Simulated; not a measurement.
Migration of interstitial O in monoclinic HfO2 in several charge states. Method: PBE, PAW (plane waves to 420 eV).

Barriers are those of the lowest checked hop between equivalent sites, from the lowest site run (climbing-image NEB, static, fixed cells, no finite-size terms; on the finer meshes named, energies are single points at the band's geometries). One hop need not carry long-range diffusion, and untried routes could be lower. Saddle orders were checked for a part of the study's bands only and are not shown. Charge states are imposed. Spin-orbit coupling is left out.

```json
[
 {"State": "charge -2", "Route": "O moves farthest", "Hop (Å)": "1.56", "Cell": "96 sites, 2×2×2 shifted"},
 {"State": "charge 0", "Route": "O moves farthest", "Hop (Å)": "2.56", "Cell": "96 sites, 2×2×2 shifted"}
]
```

Q: How does the barrier change with the charge state?

A: charge -2: 0.54 eV; charge 0: 0.64 eV. At the saddle the moving atom has neighbours (-2) 2 Hf at 2.00; O at 2.46, O at 2.47, 2 O at 2.48 Å; (0) 2 Hf at 2.19; 2 O at 1.88 Å.
